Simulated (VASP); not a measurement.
## KBr: energy against strain

KBr (rock salt, Fm-3m, 37.617 Å³/atom and stress up to 0.05 GPa in the relaxed cell, cube axes along x, y and z) under an equal strain ε along x and y, with z held. PBE in VASP (plane waves, PAW), 480 eV, 8×8×8 Γ-centred mesh, Gaussian smearing 0.05 eV; ions are relaxed, or left where forces stay under 0.02 eV/Å, within the symmetry of each cell.

Here s stands for strain and y for E less E0.

| strain (%) | E less E0 (meV/atom) |
|---|---|
| -3.00 | ? |
| -1.50 | 2.52 |
| -1.00 | 1.21 |
| -0.50 | 0.38 |
| 0.00 | 0.00 |
| 0.50 | 0.05 |
| 1.00 | 0.49 |
| 1.50 | 1.31 |

Using a parabola, estimate the missing y at s = -3.00 from the other rows, showing the fit.

Least squares gives y = 0.001 - 0.3857·s + 0.8505·s². Residuals (row less fit): 0.027, -0.027, -0.026, -0.001, 0.029, 0.024, -0.026; standard error 0.033 (degrees of freedom: 4). Twice the quadratic coefficient over the volume, 2 × 0.8505 meV × 10⁴ × 0.1602 / 37.617 Å³, is the elastic constants 2(C11 + C12) = 72 ± 1 GPa (± standard error of the fit, which holds the terms cut off). At the withheld row, y = 0.001 - 0.3857 × (-3.0) + 0.8505 × (-3.0)² = 8.813 meV/atom. The calculation gives 9.66 meV/atom, 0.847 meV/atom above the prediction (8.8 % of the range of y in the table). The row lies outside the fitted rows, so this is an extrapolation. From the scatter of the fitted rows alone, a prediction at this place has a standard error of 0.125 meV/atom, so the miss is 6.8 times that.

A polynomial of degree 3 through the 12 other runs of the series gives 9.63 there, so most of the miss is curvature that the fit leaves out. Rows are the converged runs of the series near zero and its far end, less any whose ions stayed unrelaxed beside relaxed ones; series whose fitted rows scatter by over a few per cent of the range, as at a crossing or softening among them, aren't shown in this form. Most that stay on the fit to the last digits aren't either.
